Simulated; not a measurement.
Worked example: self-consistent single point of the (001) slab of Ru (cut from a parent of space group no. 194; 4 atoms in the cell) in the unnamed code.

Method: RPBE, default PAW files made with PBE (plane waves; the unnamed code).

```
Ru
1.0
    2.64042     0.00000     0.00000
   -1.32021     2.28667     0.00000
    0.00000     0.00000    22.48190
Ru
4
Direct
  0.00000   0.00000   0.64416
  0.00000   0.00000   0.45195
  0.33333   0.66667   0.35584
  0.66667   0.33333   0.54805
```

Reference input (self-consistent single point, DFT, LDA (PW92), plane waves, default PAW files made with PBE): kpoints.mp_grid.grid = 14 14 1; hamiltonian.xc = lda; hamiltonian.pseudopotentials = {kind: paw} (the program's default PAW files); scf.occupations.method = gaussian; scf.occupations.width = 0.136 eV. This run's input differs from it in these lines:

Unnamed-code input:
```diff
@@ -15,3 +15,3 @@
 hamiltonian:
-  xc: lda
+  xc: rpbe
   pseudopotentials:
```

Output (repeated stretches shortened):

```
SCF iter   1: F=—  HF=-23541.742519 eV  |F-HF|=—  |Δ(HF+E_count)|=         —  Δρ=9.38e-3  dr2=5.64e-1  ethr=1.77e-3  ⟨swp⟩=7.5  Hψ=4112  notcnv=0
all-band conjugate gradients solve this SCF's bands
preconditioner: auto → LDOS
SCF iter   2: F=—  HF=-23541.734422 eV  |F-HF|=—  |Δ(HF+E_count)|=   8.10e-3  Δρ=2.36e-3  dr2=3.37e-2  ethr=8.82e-4  ⟨swp⟩=1.1  Hψ=1131  notcnv=0  defer=2
   [... lines left out ...]
SCF iter   5: F=—  HF=-23541.733293 eV  |F-HF|=—  |Δ(HF+E_count)|=   7.84e-5  Δρ=1.12e-4  dr2=7.68e-5  ethr=1.37e-6  ⟨swp⟩=2.4  Hψ=1407  notcnv=0  defer=2
SCF iter   6: F=—  HF=-23541.733335 eV  |F-HF|=—  |Δ(HF+E_count)|=   4.21e-5  Δρ=2.13e-5  dr2=3.28e-6  ethr=1.20e-7  ⟨swp⟩=2.0  Hψ=1109  notcnv=0  defer=1
SCF iter   7: F=—  HF=-23541.733336 eV  |F-HF|=—  |Δ(HF+E_count)|=   6.05e-7  Δρ=1.00e-5  dr2=2.78e-7  ethr=5.12e-9  ⟨swp⟩=2.3  Hψ=1468  notcnv=0  defer=1
SCF iter   8: F=-23541.733336 eV  HF=-23541.733336 eV  |F-HF|=1.11e-9  |Δ(HF+E_count)|=   3.69e-7  Δρ=3.51e-6  dr2=4.39e-8  ethr=1.56e-10  ⟨swp⟩=11.2  Hψ=4549  notcnv=0
SCF 1 converged in 8 iterations: F = -23541.733336 eV  dr2 = 4.39e-8
Free energy (F): -23541.733336 eV
Internal energy: -23541.677320 eV  (E = F + TS)
E sigma→0 (E₀):  -23541.705328 eV
Entropy (-TS):   -0.056017 eV (-14.004 meV/atom)
Fermi energy:    6.509612 eV
--- Forces (eV/Å), atoms counted from 1 ---
  atom   1  Ru    -0.00000000    -0.00000000    -0.22608868
  atom   2  Ru    -0.00000000    -0.00000000    -0.30592092
  atom   3  Ru    -0.00000000    -0.00000000    -0.29504198
  atom   4  Ru     0.00000000     0.00000000     0.82704447
--- Stress (GPa, compression-positive) ---
        5.747463      -0.000000      -0.000000
       -0.000000       5.747463      -0.000000
       -0.000000      -0.000000       1.708019
  P = ⅓ Tr σ = 4.4010 GPa (44.010 kbar)
  The stress holds the Pulay correction. Without it, at fixed plane waves, as pw.x and ABINIT print it: P = 4.3590 GPa
```

The run converged in 8 iterations. Against the reference run the largest force goes from 1.086 to 0.827 eV/Å.

The starting cell was generated: these elements placed on a structure prototype, without a prior relaxation; its close-packed layers are stacked ABAC (double hcp), not ABAB as in ruthenium's stable hcp phase, which has the same space group. The slab is cut from that crystal, and its faces are unrelaxed. Its lattice was rescaled in the plane by a random factor within 2.5 % of one. Spin polarisation is off. The two faces of this cut differ, and no dipole correction was used.
